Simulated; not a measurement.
Si (Fd-3m) under hydrostatic pressure: electron mobility at 300 K along z by PBE, finite-displacement electron-phonon coupling, linearised Boltzmann equation (plane waves, PAW, scalar-relativistic). The unloaded cell, whose axes the loads refer to:

```xyz
2
Lattice="0.0000 2.7351 2.7351 2.7351 0.0000 2.7351 2.7351 2.7351 0.0000" Properties=species:S:1:pos:R:3 pbc="T T T"
Si     0.0000     0.0000     0.0000
Si     1.3675     1.3675     1.3675
```

| hydrostatic pressure (GPa) | volume per atom (Å³) | electron mobility at 300 K along z (cm²/(V·s)) |
|---|---|---|
| -5 | 21.83 | 1120 |
| -3 | 21.22 | 1220 |
| 0 | 20.46 | 1340 |
| 2 | 20.03 | ? |
| 4 | 19.64 | 1480 |
| 6 | 19.28 | 1540 |
| 9 | 18.80 | 1610 |

Task: Fit a straight line to ln(electron mobility at 300 K along z) against the load over the rows given, and predict the row at 2 GPa.

Result: The means are x̄ = 1.833 GPa and ȳ = 7.2252; Σ(x − x̄)(y − ȳ) = 3.789 and Σ(x − x̄)² = 146.8, so the slope is 2.58 % per GPa, and the rows given lie within 2.8 % of the line. At 2 GPa the line gives 1380 cm²/(V·s); the calculation gives 1420 cm²/(V·s), 2.8 % from it.

Dilute carriers scattered by harmonic phonons alone; a coarser fine mesh moves the values by up to 2 %. Spin-orbit coupling is left out. Stresses and pressures are the targets of the relaxation. The structure type is held at every load. Geometry: relaxed with this functional, without spin-orbit coupling.
